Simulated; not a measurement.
Take BN in the h-BN type structure (space group P6_3/mmc, No. 194; a = 2.5005 Å, c = 6.4117 Å; layered, stacked along the Cartesian z axis) as the base.

One thing is altered: a negative pressure, −1 GPa.

Levels (PAW): PBEsol-D3(BJ) (420 eV, no spin-orbit coupling); r2SCAN (500 eV, without spin-orbit coupling); HSE06 (420 eV, no spin-orbit coupling); PBEsol+SOC (420 eV, with spin-orbit coupling).

One geometry, relaxed with PBEsol-D3(BJ), under each level:

```csv
level,band gap,lowest conduction level above the VBM at special points
PBEsol-D3(BJ),4.16 eV,M 4.16 eV; H 4.56 eV; L 4.63 eV; K 4.78 eV
r2SCAN,(withheld),(withheld)
HSE06,5.56 eV,M 5.56 eV; H 6.02 eV; L 6.04 eV
PBEsol+SOC,4.16 eV,M 4.16 eV; H 4.56 eV; L 4.63 eV; K 4.78 eV
```

**Question.** Give the withheld r2SCAN results.

**Answer.** 
- r2SCAN, band gap: 4.81 eV
- r2SCAN, lowest conduction level above the VBM at special points: M 4.81 eV; H 5.27 eV; L 5.29 eV; K 5.49 eV

Single points use the geometry relaxed with PBEsol-D3(BJ). Their cutoffs differ, which shifts pressures a little. HSE06 was sampled on its mesh, a few special points and the semilocal edge points, so its gap is an upper bound. Differences between runs with and without spin-orbit coupling are approximate. Load acts through the strain it causes; cell and atoms are relaxed under it. Stability against distortions was not tested. No dispersion term is included in some or all runs, though the crystal is layered or molecular.
